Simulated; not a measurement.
Time series of an NVE run of Li3OCl (antiperovskite; a metastable compound), cell Li81Cl27O27, with the crystal as the starting point [in the run: it stayed crystalline; density 1.92 g/cm³, volume +5 % from the start crystal's]. Computed with PBE (plane waves, PAW). Free energies are counted from the first row's. On the run's last frame a denser k-mesh moved the forces by 0.002 eV/Å rms, the static pressure by -0.05 GPa and the free energy by -1 meV/atom, which is about how far such values are converged.

| t (fs) | F − F0 (eV) | E_kin (eV) | P (GPa) |
|---|---|---|---|
| 0.0 | 0.000 | 12.533 | 0.25 |
| 22.5 | 0.055 | 12.476 | 0.06 |
| 45.0 | 0.263 | 12.271 | 0.28 |
| 67.5 | 0.168 | 12.367 | 0.24 |
| 90.0 | 0.131 | 12.407 | 0.36 |
| 112.5 | -0.983 | 13.514 | 0.11 |
| 135.0 | 0.329 | 12.207 | 0.13 |
| 157.5 | -0.131 | 12.667 | 0.29 |
| 180.0 | 0.454 | 12.081 | 0.23 |
| 202.5 | -0.183 | 12.716 | 0.28 |
| 225.0 | 1.009 | 11.527 | 0.44 |
| 247.5 | -0.266 | 12.800 | 0.14 |
| 270.0 | -0.599 | 13.133 | 0.03 |
| 292.5 | 0.490 | 12.047 | 0.25 |
| 315.0 | 1.058 | 11.480 | 0.32 |
| 337.5 | 0.718 | 11.817 | 0.15 |
| 360.0 | -0.216 | 12.750 | 0.21 |
| 382.5 | -1.431 | 13.962 | -0.07 |
| 405.0 | 0.111 | 12.426 | 0.23 |
| 427.5 | 0.897 | 11.642 | 0.49 |
| 450.0 | -0.520 | 13.051 | 0.21 |
| 472.5 | 0.372 | 12.162 | 0.31 |
| 495.0 | 0.904 | 11.634 | 0.21 |
| 517.5 | 0.361 | 12.175 | 0.25 |
| 540.0 | -0.881 | 13.411 | 0.11 |
| 562.5 | -0.089 | 12.623 | 0.26 |
| 585.0 | -0.342 | 12.875 | 0.09 |
| 607.5 | 0.583 | 11.953 | 0.12 |
| 630.0 | -0.272 | 12.808 | 0.20 |
| 652.5 | 0.395 | 12.142 | 0.53 |
| 675.0 | 1.063 | 11.474 | 0.32 |
| 697.5 | -1.533 | 14.064 | -0.03 |
| 720.0 | -0.457 | 12.989 | 0.32 |
| 742.5 | 0.266 | 12.268 | 0.32 |
| 765.0 | 0.547 | 11.988 | 0.14 |
| 787.5 | 0.032 | 12.503 | 0.42 |
| 810.0 | 0.070 | 12.467 | 0.15 |
| 832.5 | 0.466 | 12.071 | 0.21 |
| 855.0 | -0.707 | 13.238 | 0.32 |
| 877.5 | -0.097 | 12.629 | 0.07 |
| 900.0 | -0.477 | 13.009 | 0.13 |
| 922.5 | -0.270 | 12.804 | -0.25 |
| 945.0 | 0.107 | 12.427 | 0.52 |
| 967.5 | 0.608 | 11.930 | 0.51 |
| 990.0 | 0.283 | 12.255 | 0.31 |
| 1012.5 | -1.057 | 13.591 | -0.09 |
| 1035.0 | 0.196 | 12.342 | 0.15 |
| 1057.5 | 0.966 | 11.570 | 0.50 |
| 1080.0 | -0.108 | 12.644 | 0.33 |
| 1102.5 | 1.378 | 11.163 | 0.40 |
| 1125.0 | -1.779 | 14.311 | 0.11 |
| 1147.5 | 0.267 | 12.268 | 0.45 |
| 1170.0 | 0.225 | 12.310 | 0.42 |
| 1192.5 | 1.452 | 11.087 | 0.38 |
| 1215.0 | -0.778 | 13.314 | 0.05 |
| 1237.5 | -0.289 | 12.826 | 0.45 |
| 1260.0 | 0.026 | 12.512 | -0.01 |
| 1282.5 | 0.810 | 11.728 | 0.47 |
| 1305.0 | 0.624 | 11.910 | 0.33 |
| 1327.5 | 0.127 | 12.408 | 0.41 |
| 1350.0 | -0.675 | 13.206 | 0.23 |
| 1372.5 | 0.049 | 12.486 | 0.37 |
| 1395.0 | -0.537 | 13.073 | 0.17 |
| 1417.5 | 1.035 | 11.503 | 0.50 |
| 1440.0 | 0.516 | 12.020 | 0.39 |
| 1462.5 | 0.239 | 12.296 | 0.30 |
| 1485.0 | -0.482 | 13.014 | 0.23 |
| 1507.5 | 0.170 | 12.367 | 0.35 |
| 1530.0 | 0.763 | 11.773 | 0.38 |
| 1552.5 | -0.179 | 12.712 | 0.21 |
| 1575.0 | -0.643 | 13.178 | 0.20 |
| 1597.5 | 0.659 | 11.880 | 0.54 |
| 1620.0 | 0.103 | 12.433 | 0.06 |

Q: Estimate the mean temperature and pressure of the run and judge its energy conservation.

A: With 3N − 3 = 402 degrees of freedom, T = 2⟨E_kin⟩/((3N − 3)k_B) = 721 ± 1 K over all steps; mean pressure 0.25 ± 0.02 GPa; F + E_kin drifts by 0.00 meV/atom per ps, negligible against the kinetic energy of 93 meV/atom.
